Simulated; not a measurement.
Base system: AgBr in the rock salt structure (space group Fm-3m, No. 225; a = 5.841 Å). Axes: x, y, z lie along the cube axes.

Calculations: PBE (PAW, no spin-orbit coupling).

Strains are applied to the cell and any free atomic positions relax; under biaxial strain the out-of-plane vector relaxes too; under stress the whole cell relaxes.

One change was made to it. Results:

| quantity | base | after |
|---|---|---|
| valley order (the lowest conduction-band minima on the path, energy above the VBM, named in the base's zone) | Γ 0.69 eV; X along ⟨100⟩ 1.71 eV | Γ 0.65 eV; X along [100] 1.66 eV; X along [001] 1.67 eV |
| smallest direct gap | 2.44 eV | 2.43 eV |
| shortest interatomic distance | 2.920 Å | 2.905 Å |

Question: Which change produced these results?
A. uniaxial strain ε_xx = +1.38 %
B. strain tensor (xx, yy, zz, yz, xz, xy) = (+1.83, −0.18, −2.00, −0.38, −1.17, −0.32) %
C. biaxial strain −0.52 %, plane normal [001], relaxed out of plane
D. uniaxial stress, 1 GPa compression along z
E. isotropic strain −0.93 %

Answer: C, biaxial strain −0.52 %, plane normal [001], relaxed out of plane. For comparison, the valley order in the other runs: isotropic strain −0.93 % gives Γ 0.68 eV; X along ⟨100⟩ 1.65 eV; uniaxial stress, 1 GPa compression along z gives Γ 0.58 eV; X along [001] 1.56 eV; X along [100] 1.60 eV; uniaxial strain ε_xx = +1.38 % gives Γ 0.66 eV; X along [010] 1.69 eV; X along [100] 1.70 eV; strain tensor (xx, yy, zz, yz, xz, xy) = (+1.83, −0.18, −2.00, −0.38, −1.17, −0.32) % gives Γ 0.59 eV; X along [001] 1.59 eV; X along [010] 1.60 eV; X along [100] 1.63 eV.

Stability under load was not tested beyond the relaxation.
